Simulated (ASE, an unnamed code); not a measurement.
CoSi2 (fluorite type), cell Co32Si64, started from the crystal [in the CHGNet run: it stayed crystalline; mean temperature 300 K (target 300 K); density 4.91 g/cm³], 300 K. 6 frames were taken from MD with the machine-learned potential CHGNet 0.3.0 (ASE) and computed both with PBE (unnamed code) and with the machine-learned potential CHGNet 0.3.0.

```
Item                                               Value
-----------------  -------------------------------------
plane-wave cutoff                                 420 eV
k-points                      one point, (1/4, 1/4, 1/4)
Fermi-Dirac width                               0.086 eV
spin               not polarised; no spin-orbit coupling
```

The cell was prepared with CHGNet: settle: 800 steps of 2.0 fs, 300 K, Langevin with a Berendsen-type barostat every 10 steps; hold: 300 steps, 300 K, NVT (Langevin) at the mean cell. The single k-point off the zone centre breaks the cell's symmetry and adds a spurious shear stress. A crystal that survives a few picoseconds in a small periodic cell needn't be the stable phase at this temperature. Local magnetic moments are left out. On the run's last frame a denser k-mesh moved the forces by 0.032 eV/Å rms, the static pressure by -0.09 GPa and the free energy by 2 meV/atom, which is about how far such values are converged.

**Question.** Is the potential accurate for this state? Give its errors.

**Answer.** 
```json
{
 "rms force component in DFT": "0.79 eV/Å",
 "rms force difference, CHGNet less DFT": "0.424 eV/Å",
 "relative_force_difference": "54 %",
 "slope of CHGNet against DFT forces": "0.47",
 "rms_difference_of_relative_energies": "2.2 meV/atom",
 "spread of DFT energies over the frames": "5.2 meV/atom",
 "static pressure, CHGNet less DFT": "-1.42 GPa",
 "force_difference_by_element": "Co 0.446, Si 0.412 eV/Å"
}
```
Forces are off by 54 % of their rms size. The potential was trained on another code's PBE and PBE+U relaxation paths of database crystals (MPtrj), so part of the difference is that of settings: a denser k-mesh moves the DFT forces of one frame by 0.032 eV/Å rms and its pressure by -0.09 GPa.
